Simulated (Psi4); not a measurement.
Psi4 1.11, HF/def2-svp: Ga2(mu-Cl)2(F)4 ([F][Ga]([F])[Cl].[F][Ga]([F])[Cl]), 8 atoms. The geometry is a generated start, not checked to be a minimum at this level.

| Quantity | Value |
|---|---|
| task | energy |
| method | scf |
| basis | def2-svp |
| memory | 3 GB |
| maxiter | 100 |
| keys of the molecule block | symmetry c1 |
| scf_type | df (default) |
| e_convergence | 1e-06 (default) |
| d_convergence | 1e-06 (default) |
| basis functions | 156 |

```xyz
8

Ga     1.5758    -0.0019    -0.0079
Ga    -1.5767     0.0010     0.0120
Cl     0.0025     1.6032     0.0360
F      2.6492     0.0111     1.3648
F      2.5755    -0.0181    -1.4327
Cl    -0.0012    -1.6104     0.0314
F     -2.6311    -0.0173     1.4009
F     -2.5940     0.0324    -1.4046
```

With the defaults (damping_percentage = 0, guess = auto, which took SAD, diis = true, scf_initial_accelerator = adiis, level_shift = 0, level_shift_cutoff = 0.01, diis_max_vecs = 10) it converges in 8 SCF iterations. One run each on 2 threads, with these changes:
- damping_percentage = 60, diis = false, scf_initial_accelerator = none
- guess = sapgau
- guess = modhuckel
- scf_initial_accelerator = ediis
- guess = sadno
- damping_percentage = 60
- level_shift = 0.5, level_shift_cutoff = 0.001
- damping_percentage = 20
- diis_max_vecs = 3

Question: Which of these changes keep the SCF from converging, or lead it to another solution?

Answer: No convergence: damping_percentage = 60 (the run ends without SCF convergence in 100 iterations). The rest reach the solution of the defaults.

```tsv
setting	SCF iterations	end
the defaults	8	same solution
scf_initial_accelerator = ediis	8	same solution
guess = sadno	9	same solution
guess = sapgau	9	same solution
guess = modhuckel	9	same solution
level_shift = 0.5, level_shift_cutoff = 0.001	9	same solution
diis_max_vecs = 3	11	same solution
damping_percentage = 20	18	same solution
damping_percentage = 60, diis = false, scf_initial_accelerator = none	53	same solution
damping_percentage = 60	100	no convergence
```
